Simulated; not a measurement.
Abridged output:

```
Relaxation: its limit of steps is 50 (relax.max_steps)
Pseudopotential: Ag, paw, valence charge 19
Pseudopotential: In, paw, valence charge 13
Pseudopotential: Te, paw, valence charge 16
Crystal: 8 atoms, lattice volume = 280.402 Å³
Basis set: ecut = 420 eV, 5465 PW (Γ), exchange–correlation on 108×108×108 points (8 copies of the dense FFT grid, shifted against one another)
Bands: 77, of which v1, the nominal top of the filled ones, is band 64 counted from 1 (63 counted from 0)
Symmetry: 4 space group operations
k-points: 64 of 343 (time reversal used)
Functional: x = pbe(κ = 0.804, μ = 0.2195149727645171), c = pbe(β = 0.06672455060314922)
SCF iter   1: F=—  HF=-54298.889360 eV  |F-HF|=—  |Δ(HF+E_count)|=         —  Δρ=8.89e-4  dr2=3.73e-3  ethr=1.77e-3  ⟨swp⟩=6.1  Hψ=18502  notcnv=0  defer=75
SCF iter   2: F=—  HF=-54298.890065 eV  |F-HF|=—  |Δ(HF+E_count)|=   7.05e-4  Δρ=5.04e-4  dr2=9.78e-4  ethr=2.91e-6  ⟨swp⟩=2.1  Hψ=8197  notcnv=0  defer=217
SCF 1 converged in 9 iterations: F = -54298.890749 eV  dr2 = 1.03e-10
relax step   1: F+E_penalty+E_count = -54298.89074925 eV  Δ(F+E_penalty+E_count) = +0.000e0 eV  max|allowed force component| = 2.786e-1 eV/Å  Δτ_max = 0.0000 Å  (9 SCF iters, accepted)
Crystal: 8 atoms, lattice volume = 280.402 Å³
SCF iter   1: F=—  HF=-54298.907065 eV  |F-HF|=—  |Δ(HF+E_count)|=         —  Δρ=2.13e-3  dr2=8.48e-3  ethr=6.50e-6  ⟨swp⟩=2.3  Hψ=16237  notcnv=0  defer=311
SCF iter   2: F=—  HF=-54298.905008 eV  |F-HF|=—  |Δ(HF+E_count)|=   2.06e-3  Δρ=9.52e-4  dr2=1.65e-3  ethr=6.50e-6  ⟨swp⟩=2.0  Hψ=5576  notcnv=0  defer=311
SCF 2 converged in 9 iterations: F = -54298.904954 eV  dr2 = 1.12e-10
relax step   2: F+E_penalty+E_count = -54298.90495426 eV  Δ(F+E_penalty+E_count) = -1.421e-2 eV  max|allowed force component| = 2.057e-1 eV/Å  Δτ_max = 0.0428 Å  (9 SCF iters, accepted)
Crystal: 8 atoms, lattice volume = 280.402 Å³
SCF iter   1: F=—  HF=-54298.914649 eV  |F-HF|=—  |Δ(HF+E_count)|=         —  Δρ=8.79e-4  dr2=1.89e-3  ethr=1.79e-5  ⟨swp⟩=5.5  Hψ=11603  notcnv=0  defer=311
SCF iter   2: F=—  HF=-54298.914286 eV  |F-HF|=—  |Δ(HF+E_count)|=   3.63e-4  Δρ=4.34e-4  dr2=4.47e-4  ethr=1.48e-6  ⟨swp⟩=2.0  Hψ=7030  notcnv=0  defer=311
SCF 3 converged in 8 iterations: F = -54298.914233 eV  dr2 = 4.23e-10
relax step   3: F+E_penalty+E_count = -54298.91423334 eV  Δ(F+E_penalty+E_count) = -9.279e-3 eV  max|allowed force component| = 4.772e-2 eV/Å  Δτ_max = 0.0285 Å  (8 SCF iters, accepted)
[...]
Fermi energy:    7.058227 eV
--- Forces (eV/Å), atoms counted from 1 ---
  atom   1  Ag     0.00000000     0.00000000    -0.00051067
  atom   2  Ag     0.00000000    -0.00000000    -0.00051067
  atom   3  In    -0.00000000    -0.00000000    -0.00002967
  atom   4  In     0.00000000     0.00000000    -0.00002967
  atom   5  Te     0.00039356    -0.00001101     0.00027145
  atom   6  Te    -0.00039356     0.00001101     0.00027145
  atom   7  Te     0.00001101    -0.00039356     0.00027145
  atom   8  Te    -0.00001101     0.00039356     0.00027145
--- Stress (GPa, compression-positive) ---
       -0.003149      -0.827359      -0.000000
       -0.827359      -0.003149      -0.000000
       -0.000000      -0.000000      -0.010094
  P = ⅓ Tr σ = -0.0055 GPa (-0.055 kbar)
--- Relaxed structure (6 steps of the walk, 6 accepted, 0 SCFs on fresh bases) ---
  atoms:
    - { symbol: Ag, position: [0.7469861249196688, 0.24698612491966862, 0.5000000000000001] }
    - { symbol: Ag, position: [-0.0030138750803314664, -0.003013875080331466, 3.505476053503487e-19] }
    - { symbol: In, position: [0.2486509133871593, 0.7486509133871594, 0.5000000000000001] }
    - { symbol: In, position: [0.4986509133871594, 0.4986509133871594, 1.9134976450291697e-19] }
    - { symbol: Te, position: [0.12158692966348064, 0.1288242532587307, 0.49604822122903913] }
    - { symbol: Te, position: [0.6327760320296919, 0.6255387084344417, 0.5039517787709611] }
    - { symbol: Te, position: [0.3755387084344417, 0.8827760320296919, 0.003951778770960951] }
    - { symbol: Te, position: [0.8788242532587309, 0.3715869296634807, 0.9960482212290394] }
```

### Question
What was computed, and what are the main results?

### Answer
InAgTe2, 8 atoms in the cell, with PBE (plane waves to 420 eV, PAW, no SOC). The last SCF converged to F = -54298.915689 eV, or -6787.3645 eV per atom, at a pressure of -0.01 GPa. The total energy compares only with runs of the same code, potentials and settings.

With Te present, leaving out spin-orbit coupling can change the band edges. The cells carry an imposed strain or load. Stability against distortions was not tested. The cell was made from InAgTe₂ in the chalcopyrite structure (space group I-42d, No. 122) by this change: tensor shear ε_xy = +2.18 %.

Keys are those of the program.
